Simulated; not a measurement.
Input:

End structure of germanium (100): free slab of 2 atomic planes, H on every dangling bond of both faces:

```
CELL_PARAMETERS angstrom
      8.14587     0.00000     0.00000
      0.00000     4.07294     0.00000
      0.00000     0.00000    20.50000
ATOMIC_POSITIONS crystal
  Ge 0.34642 0.00000 0.46632
  Ge 0.65358 0.00000 0.46632
  Ge 0.34642 0.50000 0.53368
  Ge 0.65358 0.50000 0.53368
  H  0.23811 0.00000 0.40405
  H  0.76189 0.00000 0.40405
  H  0.23809 0.50000 0.59595
  H  0.76191 0.50000 0.59595
```

Slab: 8 atoms, 4.5 Å thick at the start with caps and adatoms (thin: gaps and levels are the slab's own); k 2x4x1, smearing 0.025 eV, dipole-corrected; single point; on the structure that PBE left under its start's symmetry; no spin, no spin-orbit, no U.

### Question
Give the highest filled level below the top vacuum level at the level HSE06, at the PBE geometry run with an electronic-structure code.

### Answer
5.04 eV

### Question
What gap of the slab on its k-mesh does HSE06, at the PBE geometry give?

### Answer
1.81 eV
